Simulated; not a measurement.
Start of a relaxation of GaN-ML on ZnO-ML (with O/Zn of the lower layer towards Ga/N of the upper; ZnO-ML and GaN-ML a predicted or substrate-bound sheet, here free; layers strained to one cell):

```xyz
4
Lattice="3.2711 0.0000 0.0000 -1.6356 2.8329 0.0000 0.0000 0.0000 21.3500" Properties=species:S:1:pos:R:3 pbc="T T T"
Zn     0.0000     1.8886     9.0000
O      1.6356     0.9443     9.0000
Ga     0.0000     1.8886    12.3500
N      1.6356     0.9443    12.3500
```

Level of theory: PBE (plane waves to 420 eV, PAW). No spin–orbit coupling. Its k-point mesh 12×12×1, Fermi–Dirac width 0.01 eV. A dipole correction is on.

Without a dispersion term the force test is met over a range of spacings. Held fixed: the whole cell; free forces relaxed under 0.012 eV/Å.

What does it relax into, and how much energy is released?

The energy falls by 0.090 eV, and the end has space group P3m1, which the start had and the run cannot lower; the largest move of an atom within the cell is 0.759 Å (O2).

```xyz
4
Lattice="3.2711 0.0000 0.0000 -1.6356 2.8329 0.0000 0.0000 0.0000 21.3500" Properties=species:S:1:pos:R:3 pbc="T T T"
Zn     0.0000     1.8886     8.2420
O      1.6356     0.9443     8.2408
Ga     0.0000     1.8886    13.1081
N      1.6356     0.9443    13.1091
```
